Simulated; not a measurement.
# Pressure series in RuO2

The parent structure is RuO2 in the rutile structure (space group P4_2/mnm, No. 136).

```cif
data_O4Ru2
_chemical_formula_sum 'Ru2 O4'
_space_group_name_H-M_alt 'P42/mnm'
_space_group_IT_number 136
_space_group_name_Hall '-P 4n 2n'
_cell_length_a 4.52339
_cell_length_b 4.52339
_cell_length_c 3.11902
_cell_angle_alpha 90.000
_cell_angle_beta 90.000
_cell_angle_gamma 90.000
loop_
_atom_site_label
_atom_site_type_symbol
_atom_site_symmetry_multiplicity
_atom_site_Wyckoff_symbol
_atom_site_fract_x
_atom_site_fract_y
_atom_site_fract_z
_atom_site_occupancy
Ru1 Ru 2 a 0.00000 0.00000 0.00000 1
O1 O 4 g 0.19433 0.19433 0.50000 1
```

Cell and atoms are relaxed at each pressure.

Levels (PAW): PBE (420 eV, no SOC); r2SCAN (500 eV, no spin-orbit coupling).

The base cell above is that of PBE; each level relaxes its own structures.

| case | lattice parameter a, PBE | lattice parameter a, r2SCAN |
|---|---|---|
| pressure −2 GPa | 8.576 bohr | 8.490 bohr |
| pressure −1 GPa | 8.562 bohr | ? |
| pressure 3 GPa | 8.508 bohr | 8.430 bohr |
| pressure 7 GPa | 8.457 bohr | ? |
| pressure 15 GPa | 8.365 bohr | 8.303 bohr |
| pressure 30 GPa | 8.217 bohr | ? |
| pressure 50 GPa | 8.053 bohr | ? |
| pressure 75 GPa | 7.883 bohr | 7.858 bohr |
| pressure 100 GPa | 7.739 bohr | 7.723 bohr |

Task: Complete the table.

Result: 
- pressure −1 GPa, lattice parameter a, r2SCAN: 8.478 bohr
- pressure 7 GPa, lattice parameter a, r2SCAN: 8.385 bohr
- pressure 30 GPa, lattice parameter a, r2SCAN: 8.168 bohr
- pressure 50 GPa, lattice parameter a, r2SCAN: 8.017 bohr

PBE lies above r2SCAN in every row, by 0.016 bohr to 0.086 bohr. They put the cases in the same order.

Load acts through the strain it causes; cell and atoms are relaxed under it. Stability against distortions was not tested. No other phases were tried under pressure. Seeded moments were not kept for the base. No Hubbard U is applied, and correlation can decide whether such a compound is a metal. The final runs are not spin-polarised.
